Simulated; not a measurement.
InSb, thickness series

Consider InSb in the zinc blende structure (space group F-43m, No. 216; a = 6.520 Å). Axes: x, y, z lie along the cube axes.

Free-standing slabs (2 atom(s) a layer) normal to [110] with 15 Å of vacuum; in-plane cell held at bulk, atoms relaxed. Slab k-mesh: 10 × 7 × 1.

Calculations: Kohn–Sham DFT with the PBEsol functional, run with PAW and 420 eV plane waves, no SOC, earlier PAW set.

Notes on the quantities. excess energy per area of both faces: slab less bulk energy over the cell's area: twice a surface energy; uncertain by up to 0.07 J/m²; layer's space group: with vacuum.

```json
[
 {"case": "1 layer", "gap character": "–", "excess energy per area of both faces": "–", "layer's space group": "Pmm2 (No. 25)"},
 {"case": "2 layers", "gap character": "indirect, Γ → Γ–Z (80 % along)", "excess energy per area of both faces": "0.75 J/m²", "layer's space group": "Pmn2_1 (No. 31)"},
 {"case": "3 layers", "gap character": "indirect, Γ → X", "excess energy per area of both faces": "[?]", "layer's space group": "Pmm2 (No. 25)"},
 {"case": "4 layers", "gap character": "[?]", "excess energy per area of both faces": "0.86 J/m²", "layer's space group": "Pmn2_1 (No. 31)"},
 {"case": "5 layers", "gap character": "indirect, Γ → U", "excess energy per area of both faces": "[?]", "layer's space group": "Pmm2 (No. 25)"},
 {"case": "6 layers", "gap character": "direct at Γ", "excess energy per area of both faces": "0.9 J/m²", "layer's space group": "Pmn2_1 (No. 31)"},
 {"case": "7 layers", "gap character": "direct at Γ", "excess energy per area of both faces": "0.9 J/m²", "layer's space group": "Pmm2 (No. 25)"}
]
```

Q: What belongs in the blanks?

A: 
- 3 layers, excess energy per area of both faces: 0.93 J/m²
- 4 layers, gap character: indirect, Γ → a point on Γ–Z close to Z (placed only as finely as the k-mesh allows)
- 5 layers, excess energy per area of both faces: 0.89 J/m²

Slab and bulk use different k-meshes, which limits the precision of the excess energy. With Sb present, leaving out spin-orbit coupling can change the band edges. Stability against distortions was not tested. All final runs are without spin polarisation. k-point labels follow each cell's own Brillouin zone.
